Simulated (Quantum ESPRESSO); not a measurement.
Output of a Quantum ESPRESSO run (abridged):

```
     Message from routine setup:
     using ibrav=0 with symmetry is DISCOURAGED, use correct ibrav instead
     G-vector sticks info
     --------------------
     sticks:   dense  smooth     PW     G-vecs:    dense   smooth      PW
     Sum        3209    3209    883               187629   187629   27013

     bravais-lattice index     =            0
     lattice parameter (alat)  =       8.8918  a.u.
     unit-cell volume          =    1626.8425 (a.u.)^3
     number of atoms/cell      =           21
     number of atomic types    =            4
     number of electrons       =       146.00
     number of Kohn-Sham states=           88
     kinetic-energy cutoff     =      90.0000  Ry
     charge density cutoff     =     360.0000  Ry
     scf convergence threshold =      1.0E-10
     mixing beta               =       0.3000
     number of iterations used =            8  plain     mixing
     Exchange-correlation= SLA  PW   NOGX NOGC
                           (   1   4   0   0   0   0   0)

     crystal axes: (cart. coord. in units of alat)
               a(1) = (   1.000000   0.000000   0.000000 )
               a(2) = (   0.430683   1.418434   0.000000 )
               a(3) = (   0.068666  -0.015786   1.631430 )

     reciprocal axes: (cart. coord. in units 2 pi/alat)
               b(1) = (  1.000000 -0.303633 -0.045027 )
               b(2) = ( -0.000000  0.705003  0.006822 )
               b(3) = (  0.000000  0.000000  0.612959 )

     ./Sr.upf
     Pseudo is Norm-conserving + core correction, Zval = 10.0
     Using radial grid of 1812 points,  6 beta functions with:

     ./Fe.upf
     Pseudo is Norm-conserving + core correction, Zval = 16.0
     Using radial grid of 1408 points,  6 beta functions with:

     ./P.upf
     Pseudo is Norm-conserving + core correction, Zval =  5.0
     Using radial grid of 1298 points,  6 beta functions with:

     ./O.upf
   [... lines left out ...]
        18        O      tau(  18) = (   0.6959040   0.2694354   0.5639854  )
        19        O      tau(  19) = (   0.8034444   1.1332128   1.0674446  )
        20        O      tau(  20) = (   0.5417033   0.4982811   0.1334510  )
        21        O      tau(  21) = (   0.9576451   0.9043670   1.4979790  )

     number of k points=     8  Gaussian smearing, width (Ry)=  0.0037
                       cart. coord. in units 2pi/alat
        k(    1) = (   0.0000000   0.0000000   0.0000000), wk =   0.0833333
        k(    2) = (   0.0000000   0.0000000  -0.3064796), wk =   0.0833333
        k(    3) = (   0.0000000  -0.3525015  -0.0034108), wk =   0.0833333
        k(    4) = (   0.0000000  -0.3525015  -0.3098904), wk =   0.0833333
        k(    5) = (   0.3333333  -0.1012109  -0.0150091), wk =   0.1666667
        k(    6) = (   0.3333333  -0.1012109  -0.3214887), wk =   0.1666667
        k(    7) = (   0.3333333  -0.4537123  -0.0184199), wk =   0.1666667
        k(    8) = (   0.3333333  -0.4537123  -0.3248995), wk =   0.1666667

     Dense  grid:   187629 G-vectors     FFT dimensions: (  54,  80,  90)

     Initial potential from superposition of free atoms

     starting charge     145.9917, renormalised to     146.0000
     Self-consistent Calculation

     iteration #  1     ecut=    90.00 Ry     beta= 0.30
     Davidson diagonalization with overlap
     ethr =  1.00E-02,  avg # of iterations =  6.4

     total energy              =   -1087.70588149 Ry
     estimated scf accuracy    <       5.33821540 Ry

     total magnetization       =    10.00 Bohr mag/cell
     absolute magnetization    =    10.00 Bohr mag/cell

     iteration #  2     ecut=    90.00 Ry     beta= 0.30
     Davidson diagonalization with overlap
     ethr =  3.66E-03,  avg # of iterations =  2.0

     total energy              =   -1088.36167594 Ry
     estimated scf accuracy    <       0.54844752 Ry

     total magnetization       =     9.19 Bohr mag/cell
     absolute magnetization    =     9.19 Bohr mag/cell

     iteration #  3     ecut=    90.00 Ry     beta= 0.30
     Davidson diagonalization with overlap
     ethr =  3.76E-04,  avg # of iterations =  7.9

     total energy              =   -1088.18153917 Ry
     estimated scf accuracy    <       4.50761650 Ry

   [... lines left out ...]
     atom   3 (R=0.167)  charge= 12.8283  magn=  3.7588
     atom   4 (R=0.128)  charge=  0.7473  magn=  0.0079
     atom   5 (R=0.128)  charge=  0.7473  magn=  0.0079
     atom   6 (R=0.128)  charge=  0.7556  magn=  0.0105
     atom   7 (R=0.128)  charge=  0.7556  magn=  0.0105
     atom   8 (R=0.128)  charge=  4.0424  magn=  0.0997
     atom   9 (R=0.128)  charge=  4.0424  magn=  0.0997
     atom  10 (R=0.128)  charge=  4.0237  magn=  0.0758
     atom  11 (R=0.128)  charge=  4.0237  magn=  0.0758
     atom  12 (R=0.128)  charge=  4.0098  magn=  0.0840
     atom  13 (R=0.128)  charge=  4.0098  magn=  0.0840
     atom  14 (R=0.128)  charge=  4.0815  magn=  0.0120
     atom  15 (R=0.128)  charge=  4.0815  magn=  0.0120
     atom  16 (R=0.128)  charge=  4.0367  magn=  0.1073
     atom  17 (R=0.128)  charge=  4.0367  magn=  0.1073
     atom  18 (R=0.128)  charge=  4.0450  magn=  0.0999
     atom  19 (R=0.128)  charge=  4.0450  magn=  0.0999
     atom  20 (R=0.128)  charge=  4.0420  magn=  0.0912
     atom  21 (R=0.128)  charge=  4.0420  magn=  0.0912
     End of self-consistent calculation

 ------ SPIN UP ------------

          k = 0.0000 0.0000 0.0000 ( 23457 PWs)   bands (ev):

   -83.1403 -83.0281 -49.7058 -49.6822 -49.5673 -49.5501 -49.5270 -49.4865
   -26.7857 -16.1553 -15.9399 -14.7017 -14.6379 -13.3463 -13.1634 -12.7849
   -12.5176 -12.3603 -12.2920 -12.2774 -12.2494 -12.2247 -12.1742  -8.8961
    -8.7615  -8.7418  -4.5614  -4.3775  -2.9310  -1.6193  -1.4921  -1.3339
    -1.2646  -1.0552  -0.6988  -0.4583  -0.3306  -0.2860   0.1316   0.2055
     0.4827   0.6772   0.8421   0.9543   1.0125   1.1454   1.6787   1.8715
     1.9275   2.2543   2.2910   2.5181   2.7054   2.7903   2.9968   3.2911
     3.3541   3.4045   3.4097   3.5466   3.6835   3.8543   3.8830   4.0082
     4.0255   4.1267   4.2421   4.3872   4.4996   4.6421   4.7647   4.8463
     5.0150   5.0778   5.4309   6.2765   6.3179   6.5173  10.9737  12.5499
    13.0175  13.1277  13.8258  14.2686  14.4347  14.6422  14.7199  14.7875

          k = 0.0000 0.0000-0.3065 ( 23464 PWs)   bands (ev):

   -83.1403 -83.0281 -49.7058 -49.6822 -49.5673 -49.5501 -49.5270 -49.4865
   -26.7857 -16.0768 -16.0292 -14.6736 -14.6651 -13.2897 -13.2583 -12.5699
   -12.5413 -12.4508 -12.3477 -12.2540 -12.2439 -12.2267 -12.1993  -8.8957
    -8.7649  -8.7427  -4.5132  -4.4349  -2.4873  -2.3877  -1.3813  -1.2590
    -1.1686  -0.8797  -0.7219  -0.6902  -0.5757   0.0137   0.1106   0.1997
     0.2716   0.6351   0.9605   1.0382   1.1570   1.4843   1.5513   1.9053
     2.0901   2.1612   2.4885   2.5287   2.7792   2.8438   2.9896   2.9930
     3.1188   3.1690   3.3831   3.4307   3.6959   3.7248   3.8977   3.9949
     4.0537   4.1643   4.2668   4.3592   4.4485   4.6941   4.7929   5.0007
     5.0270   5.1307   5.8765   6.0030   6.3189   6.3819  11.3159  12.7601
    12.8970  13.0257  13.0812  14.3423  14.4446  14.5312  14.6590  14.7979

   [... 6 blocks of this kind left out ...]

 ------ SPIN DOWN ----------

          k = 0.0000 0.0000 0.0000 ( 23457 PWs)   bands (ev):

   -78.7386 -78.5887 -45.1760 -45.1483 -45.0655 -44.9958 -44.9809 -44.9379
   -26.7820 -16.0605 -15.8533 -14.5384 -14.4692 -13.2351 -13.0516 -12.5751
   [... lines left out ...]
     the Fermi energy is     6.9046 ev
!    total energy              =   -1088.47099535 Ry
     total magnetization       =    10.00 Bohr mag/cell
     absolute magnetization    =    10.03 Bohr mag/cell
   [... lines left out ...]
     atom    9 type  4   force =     0.03979666   -0.01308799   -0.04571031
     atom   10 type  4   force =     0.03720913    0.02774142   -0.00782726
     atom   11 type  4   force =    -0.03720913   -0.02774142    0.00782726
     atom   12 type  4   force =    -0.01785859    0.00457440   -0.04105547
     atom   13 type  4   force =     0.01785859   -0.00457440    0.04105547
     atom   14 type  4   force =    -0.00413113   -0.00365084    0.02088448
     atom   15 type  4   force =     0.00413113    0.00365084   -0.02088448
     atom   16 type  4   force =     0.04531111    0.01311178   -0.00395406
     atom   17 type  4   force =    -0.04531111   -0.01311178    0.00395406
     atom   18 type  4   force =    -0.00017059   -0.05182673    0.03136595
     atom   19 type  4   force =     0.00017059    0.05182673   -0.03136595
     atom   20 type  4   force =    -0.01467657   -0.00637551   -0.03752254
     atom   21 type  4   force =     0.01467657    0.00637551    0.03752254

     Total force =     0.182933     Total SCF correction =     0.000003

          total   stress  (Ry/bohr**3)                   (kbar)     P=       84.29
   0.00060412   0.00004247  -0.00003920           88.87        6.25       -5.77
   0.00004247   0.00054981  -0.00002419            6.25       80.88       -3.56
  -0.00003920  -0.00002419   0.00056510           -5.77       -3.56       83.13

   JOB DONE.
```

Question: What input produced this log?

Answer: Other spellings and defaults could give the same log, and not every line can be read from it. The input that was run (DFT, LDA (PW92), plane waves, PseudoDojo standard norm-conserving (LDA) pseudopotentials):

```fortran
&CONTROL
 calculation = 'scf',
 prefix = 'run',
 outdir = './tmp/',
 pseudo_dir = './',
 tprnfor = .true.,
 tstress = .true.,
/
&SYSTEM
 ibrav = 0,
 nat = 21,
 ntyp = 4,
 ecutwfc = 90,
 occupations = 'smearing',
 smearing = 'gauss',
 degauss = 0.0036749,
 nspin = 2,
 starting_magnetization(2) = 0.250,
/
&ELECTRONS
 conv_thr = 1.0d-10,
 mixing_beta = 0.3,
/
ATOMIC_SPECIES
Sr    87.6200  Sr.upf
Fe    55.8450  Fe.upf
P     30.9738  P.upf
O     15.9990  O.upf
ATOMIC_POSITIONS {alat}
Sr    0.50000000    0.00000000    0.00000000
Fe    0.53433284   -0.00789285    0.81571499
Fe    0.21534136    0.70921692    0.00000000
P     0.47024152    1.08648439    0.48747128
P     1.02910688    0.31616375    1.14395871
P     0.71498078    0.53470552    0.40035292
P     0.78436761    0.86794262    1.23107707
O     1.26196786    1.15570212    0.70755119
O     0.23738054    0.24694602    0.92387880
O     0.72795556    1.27295342    0.47849842
O     0.77139283    0.12969473    1.15293157
O     0.34722906    1.07446225    0.19071417
O     1.15211934    0.32818589    1.44071582
O     0.57267106    0.77900445    0.57165307
O     0.92667734    0.62364369    1.05977692
O     1.01287964    0.61331450    0.33884801
O     0.48646876    0.78933364    1.29258198
O     0.69590404    0.26943536    0.56398535
O     0.80344436    1.13321278    1.06744464
O     0.54170330    0.49828113    0.13345097
O     0.95764509    0.90436701    1.49797902
K_POINTS {automatic}
3 2 2  0 0 0
CELL_PARAMETERS {angstrom}
   4.70533400     0.00000000     0.00000000
   2.02650600     6.67420500     0.00000000
   0.32309500    -0.07427700     7.67642300
```

The starting cell comes from a database of published, mostly measured structures (it also holds non-ambient and calculated ones), without a prior relaxation at this level. Its lattice was rescaled by a random factor within 2.5 % of one. The magnetic order is the one reached from the typed start; others were not searched systematically. With a pressure of about 8 GPa the cell is away from its equilibrium volume at this level. Forces in this geometry exceed 1 eV/Å.
